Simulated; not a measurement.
The slab is Ge(100) surface of dimers buckled in the p(2x2) pattern, one row of 4 dimers, 4 layers, bottom layer H-capped and fixed; cell 8.1 x 16.1 Å; about 5 Å thick over the host's atoms, 24 atoms held; the lower dihydride is canted and the layers over it are shifted sideways by a few tenths of an Å, alike in all states. Method: PBE-D3(BJ) (plane waves to 420 eV, PAW). Sampling: 2x1x1 k points. The slab states were run without spin polarisation. Results hold for this slab, coverage and mesh. No zero-point or entropy terms are included. Each state was relaxed from one prepared geometry.

One F2 a cell is brought to Ge(100) with buckled dimers. Relaxed result near the molecule:

| atom | x (Å) | y (Å) | z (Å) |
|---|---|---|---|
| Ge(24) | 1.211 | 9.094 | 7.099 |
| Ge(25) | 1.685 | 13.112 | 6.192 |
| Ge(26) | 3.760 | 9.006 | 6.558 |
| Ge(27) | 3.810 | 12.639 | 7.665 |
| F(a0) | 4.705 | 8.880 | 8.070 |
| F(a1) | 2.867 | 11.244 | 8.409 |

Problem. What is the energy change on arrival against the free F2 and the slab before, and how much of it is dispersion?

Solution. -6.12 eV (negative: bound); the D3 term gives -0.07 eV of it. Bonds to the surface: Ge(26)-F(a0) 1.79 Å, Ge(27)-F(a1) 1.84 Å. A bond of the molecule or of the site has already stretched, broken or formed on arrival.
